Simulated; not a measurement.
Here is the system:

```xyz
12
Lattice="5.2566 0.0000 0.0000 0.0000 5.0501 0.0000 0.0000 0.0000 5.3670" Properties=species:S:1:pos:R:3 pbc="T T T"
Zr     0.1692     1.3444     1.3457
Zr     5.0874     3.7058     4.0292
Zr     2.7975     3.7058     1.3457
Zr     2.4591     1.3444     4.0292
O      1.9010     0.3119     0.5540
O      3.3556     4.7383     3.2375
O      4.5293     4.7383     0.5540
O      0.7273     0.3119     3.2375
O      1.1783     2.6938     5.3780
O      4.0783     2.3563     2.6945
O      3.8066     2.3563     5.3780
O      1.4500     2.6938     2.6945
```

No spin polarisation.

All numbers come from PBEsol, without spin-orbit coupling. Γ-centred 5×5×5 mesh, Fermi–Dirac width 0.05 eV.

**Question.** What is the computed stress (xx, yy, zz, yz, xz, xy; compression positive)?

**Answer.** (-5.10, -7.03, -20.23, 0.00, 0.00, 0.00) GPa.

**Question.** Predict the valence-band top at Γ (three highest levels, from the VBM).

**Answer.** 0.00, -0.05, -0.25 eV.

**Question.** What band gap does the calculation give?

**Answer.** 3.56 eV.

**Question.** What is the computed gap character?

**Answer.** Indirect, Γ → Y.

The cells carry an imposed strain or load. No phonon test of stability was made. The cell was made from ZrO2 (space group Pca2_1, No. 29) by this change: uniaxial strain ε_zz = +5.85 %. This is not the structure that ZrO2 has at room temperature and ambient pressure.
